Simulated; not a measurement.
KNbO3 (Amm2, No. 38): band gap by level of theory

No measured value is used here.

```tsv
level (code)	value (eV)	cell (Å³/atom)
PBEsol	1.97	12.85
r²SCAN	2.51	13.02
dielectric-dependent PBEsol hybrid	___	12.85
HSE06	3.32	12.85
PBE0	4.37	12.98
```

Question: What belongs in the gaps?

Answer: 
- dielectric-dependent PBEsol hybrid, value (eV): 3.42

Computed values are for a static lattice. Spin–orbit coupling is included only where a level's name says +SOC; with heavier elements it mostly lowers gaps and can invert bands.  Values are at the level's own equilibrium cell; dielectric-dependent PBEsol hybrid at the PBEsol cell; HSE06 at the PBEsol cell. Cutoffs and k meshes differ between the levels. The program's density-functional and Hartree–Fock values are scalar-relativistic unless marked +SOC, with PAW data made under PBE.
